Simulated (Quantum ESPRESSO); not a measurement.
A self-consistent single point of SrF₂ (P1, 3 atoms in the cell) with Quantum ESPRESSO.

Method of the run: PBE, PSlibrary ultrasoft (PBE, semicore) pseudopotentials (plane waves; Quantum ESPRESSO).

The change in words: atoms moved at random. Reference geometry:
```yaml
crystal:
  lattice:
    - [-2.84739, 0.00000, 2.84739]
    - [0.00000, 2.84739, 2.84739]
    - [-2.84739, 2.84739, 0.00000]
  atoms:
    - { symbol: Sr, position: [0.00000, 0.00000, 0.00000] }
    - { symbol: F, position: [0.75000, 0.75000, 0.75000] }
    - { symbol: F, position: [0.25000, 0.25000, 0.25000] }
```

Reference input (self-consistent single point, DFT, PBE, plane waves, PSlibrary ultrasoft (PBE, semicore) pseudopotentials): ecutwfc = 55 Ry; ecutrho = 385 Ry; occupations = fixed; potentials = {Sr: Sr.pbe-spn-rrkjus_psl.1.0.0.UPF, F: F.pbe-n-rrkjus_psl.1.0.0.UPF}; K_POINTS = automatic 8 8 8 0 0 0; nbnd = 20; conv_thr = 1e-08 Ry. This run's input differs from it in these lines:

```diff
@@ -9,4 +9,3 @@
 &SYSTEM
-    ibrav = 2
-    celldm(1) = 10.76156698
+    ibrav = 0
     nat = 3
@@ -25,7 +24,11 @@
 ATOMIC_POSITIONS {crystal}
-Sr    0.00000000    0.00000000    0.00000000
-F     0.75000000    0.75000000    0.75000000
-F     0.25000000    0.25000000    0.25000000
+Sr    0.00114900   -0.00806600   -0.00510400
+F     0.74962900    0.75163400    0.75877900
+F     0.24922200    0.25643200    0.24632500
 K_POINTS {automatic}
 8 8 8  0 0 0
+CELL_PARAMETERS {angstrom}
+   0.00000000     2.84738800     2.84738800
+   2.84738800     0.00000000     2.84738800
+   2.84738800     2.84738800     0.00000000
```

Log, with long lists cut:

```
     Self-consistent Calculation

     iteration #  1     ecut=    55.00 Ry     beta= 0.70

     total energy              =    -167.99612408 Ry
     estimated scf accuracy    <       0.38086142 Ry

     iteration #  2     ecut=    55.00 Ry     beta= 0.70

     total energy              =    -168.07290594 Ry
     estimated scf accuracy    <       0.41431444 Ry

     iteration #  3     ecut=    55.00 Ry     beta= 0.70

     total energy              =    -168.16072543 Ry
     estimated scf accuracy    <       0.00370944 Ry

   [... 3 blocks of this kind left out ...]

     iteration #  7     ecut=    55.00 Ry     beta= 0.70

     total energy              =    -168.16150761 Ry
     estimated scf accuracy    <       0.00000002 Ry

     iteration #  8     ecut=    55.00 Ry     beta= 0.70
     End of self-consistent calculation

     Number of k-points >= 100: set verbosity='high' to print the bands.

     highest occupied, lowest unoccupied level (ev):     3.6772   10.9095

!    total energy              =    -168.16150761 Ry
     estimated scf accuracy    <          3.1E-09 Ry

     convergence has been achieved in   8 iterations

     Forces acting on atoms (cartesian axes, Ry/au):

     atom    1 type  1   force =     0.01301186    0.00382140    0.00777025
     atom    2 type  2   force =    -0.00951650   -0.00742903   -0.00281452
     atom    3 type  2   force =    -0.00349536    0.00360762   -0.00495573

     Total force =     0.021160     Total SCF correction =     0.000004

          total   stress  (Ry/bohr**3)                   (kbar)     P=       64.54
   0.00043496  -0.00000701   0.00004659           63.98       -1.03        6.85
  -0.00000701   0.00044169   0.00002504           -1.03       64.98        3.68
   0.00004659   0.00002504   0.00043953            6.85        3.68       64.66

   JOB DONE.
```

The run converged in 8 iterations. Against the reference run the free energy rises by 5.5 meV/atom, the pressure goes from 6.26 to 6.45 GPa, the largest force goes from 0.000 to 0.402 eV/Å and the gap on the mesh goes from 7.246 to 7.232 eV.

The starting cell comes from a database of computed structures (which also holds hypothetical and non-ambient phases and stackings), without a prior relaxation at this level. Its lattice was rescaled by a random factor within 2.5 % of one. For this run, on top of that: atoms moved at random. With a pressure of about 6 GPa the cell is away from its equilibrium volume at this level.

Cost on one core of a shared machine: roughly 70 s.
